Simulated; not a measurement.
## Response to strain in K2NiO2

Take K2NiO2 (space group I4/mmm, No. 139; a = 3.9166 Å, c = 12.6167 Å; ferromagnetic) as the base. Axes: x, y, z lie along a, b, c of the conventional cell.

Strains are applied to the cell and any free atomic positions relax; under stress the whole cell relaxes.

All numbers come from DFT with PBEsol, PAW potentials and a 420 eV plane-wave cutoff, no SOC.

Notes on the quantities. energy relative to the base: free energy F; pressure: mean of the normal stresses, compression positive.

| variant | energy relative to the base | shortest interatomic distance | pressure | band gap | width of the top valence band |
|---|---|---|---|---|---|
| base | 0 meV/atom | 1.683 Å | 0.0 GPa | 0.70 eV | 0.71 eV |
| isotropic strain +4.98 % | +36 meV/atom | 1.692 Å | -3.2 GPa | 0.84 eV | 0.56 eV |
| uniaxial strain ε_zz = +4.21 % | +7.6 meV/atom | 1.690 Å | -1.4 GPa | 0.65 eV | 0.71 eV |
| uniaxial stress, 1 GPa tension along z | +0.9 meV/atom | 1.686 Å | – | 0.66 eV | 0.73 eV |
| tensor shear ε_xy = −0.29 % | 0.0 meV/atom | 1.683 Å | 0.0 GPa | 0.70 eV | – |

Beyond what the load breaks, stability against distortions was not tested. No Hubbard U is applied and the magnetic state is the run's own (K2NiO2 ferromagnetic); small cells can't hold the antiferromagnetic order that many such compounds have, so gaps and moments can be off.
